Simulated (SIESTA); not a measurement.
# Parameter sweep on Si (Cmcm, 4 atoms in the cell)

```xyz
4
Lattice="1.7240 -5.1899 0.0000 1.7240 5.1899 0.0000 0.0000 0.0000 3.4775" Properties=species:S:1:pos:R:3 pbc="T T T"
Si     1.7240    -4.2157     2.6081
Si     1.7240     4.2157     0.8694
Si     1.7240    -1.7087     2.6081
Si     1.7240     1.7087     0.8694
```

Base run A: SIESTA 5.4.2 with GGA PBE, numerical atomic orbitals DZP, PseudoDojo PBE standard norm-conserving potentials (rewritten from UPF to PSML), self-consistent single point.

Its settings: XC.functional = GGA; XC.authors = PBE; potentials = PseudoDojo PBE standard; PAO.BasisSize = DZP; PAO.EnergyShift = 0.005 Ry; MeshCutoff = 300 Ry; kgrid.MonkhorstPack = 7 7 7 shifted by 0.5 0.5 0.5; OccupationFunction = FD; ElectronicTemperature = 100 meV; MaxSCFIterations = 150; SCF.Mixer.Method = Pulay; SCF.Mixer.Weight = 0.1; SCF.Mixer.History = 8; SCF.DM.Tolerance = 1.0E-05.

The starting cell comes from a database of computed structures (which also holds hypothetical and non-ambient phases and stackings), without a prior relaxation at this level. Values carry the incompleteness of an atom-centred basis.

ΔF is the free energy per atom less that of run A. 

| run | kgrid.MonkhorstPack, ElectronicTemperature | ΔF (meV/atom) | pressure (GPa) | largest force (eV/Å) | TS (meV/atom) | k-points |
|---|---|---|---|---|---|---|
| A | 7 7 7 shifted by 0.5 0.5 0.5, 100 meV | 0.00 | 1.25 | 0.092 | 18.3 | 196 |
| B | 5 5 5 shifted by 0.5 0.5 0.5, 30 meV | 2.6 | 1.25 | 0.145 | 0.8 | 75 |
| C | 5 5 5 shifted by 0.5 0.5 0.5, 100 meV | -1.51 | 1.31 | 0.129 | 11.0 | 75 |
| D | 5 5 5 shifted by 0.5 0.5 0.5, 300 meV | -59.9 | 1.77 | 0.089 | 136.3 | 75 |
| E | 6 6 5 shifted by 0.5 0.5 0.5, 30 meV | -11.6 | 1.54 | 0.120 | 2.2 | 90 |
| F | 6 6 5 shifted by 0.5 0.5 0.5, 100 meV | -19.8 | 1.44 | 0.131 | 15.7 | 90 |
| G | 6 6 5 shifted by 0.5 0.5 0.5, 300 meV | -75.0 | 1.62 | 0.106 | 122.9 | 90 |
| H | 7 7 7 shifted by 0.5 0.5 0.5, 30 meV | 8.8 | 1.24 | 0.099 | 1.9 | 196 |
| I | 7 7 7 shifted by 0.5 0.5 0.5, 300 meV | -64.5 | 1.63 | 0.087 | 135.9 | 196 |
| J | 8 8 8 shifted by 0.5 0.5 0.5, 30 meV | -3.2 | 1.00 | 0.039 | 1.4 | 256 |
| K | 8 8 8 shifted by 0.5 0.5 0.5, 100 meV | -10.4 | 1.11 | 0.032 | 15.3 | 256 |
| L | 8 8 8 shifted by 0.5 0.5 0.5, 300 meV | -68.6 | 1.53 | 0.055 | 128.7 | 256 |

Run H against A: The free energy goes up by 8.8 meV/atom, the pressure stays near 1.24 GPa while the yy stress (positive for compression) goes from 3.04 to 3.87 GPa and the largest force goes from 0.092 to 0.099 eV/Å. The yy stress isn't converged with the k-mesh, though: at 100 meV it is 3.04 GPa on the 7 7 7 mesh and 0.64 GPa on the 8 8 8 mesh, a larger difference than this change of smearing makes. The same holds for the largest force, which is 0.092 eV/Å on the 7 7 7 mesh and 0.032 eV/Å on the 8 8 8 mesh at 100 meV.

Run F against A: The free energy goes down by 19.8 meV/atom, the pressure goes from 1.25 to 1.44 GPa and the largest force goes from 0.092 to 0.131 eV/Å.

Run E against A: The free energy drops by 11.6 meV/atom, the pressure goes from 1.25 to 1.54 GPa and the largest force goes from 0.092 to 0.120 eV/Å.
